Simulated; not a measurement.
## Effect of tensor shear ε_xy = +0.29 % on KI

The reference is KI in the rock salt structure (space group Fm-3m, No. 225; a = 7.182 Å). Axes: x, y, z lie along the cube axes.

Now apply this change: a pure shear with ε_xy = ε_yx = 0.0029, atoms relaxed at fixed cell.

All numbers come from Kohn–Sham DFT with the PBE functional, run with PAW and 420 eV plane waves, scalar-relativistic without spin-orbit coupling. Γ-centred 8×8×8 mesh, Fermi–Dirac width 0.05 eV.

- Volume per atom: 46.31 Å³ (base 46.32 Å³)
- Space group: Immm (No. 71) (base Fm-3m (No. 225))
- Shortest interatomic distance: 3.591 Å (base 3.591 Å)
- Energy relative to the base (free energy F): 0.0 meV/atom
- Band gap: 3.85 eV (base 3.86 eV)
- Gap character: direct at Γ (base direct at Γ)
- Electron mass: 0.34 mₑ (at Γ) (base 0.34 mₑ (at Γ))
- Valence-band top at Γ (three highest levels, from the VBM): 0.00, -0.01, -0.01 eV (base 0.00, 0.00, 0.00 eV)
- Valley order (the lowest conduction-band minima on the path, energy above the VBM, named in the base's zone): Γ 3.85 eV; X along [001] 5.01 eV; X along [100] 5.01 eV (base Γ 3.86 eV; X along ⟨100⟩ 5.02 eV)
- Stress (xx, yy, zz, yz, xz, xy; compression positive): (0.00, 0.00, 0.00, 0.00, 0.00, -0.02) GPa

With I present, leaving out spin-orbit coupling can change the band edges. The cells carry an imposed strain or load. Effective masses come from finite differences of ±0.01 Å⁻¹. Stability against distortions was not tested. Labels are those of the standard path for the cell's own space group.
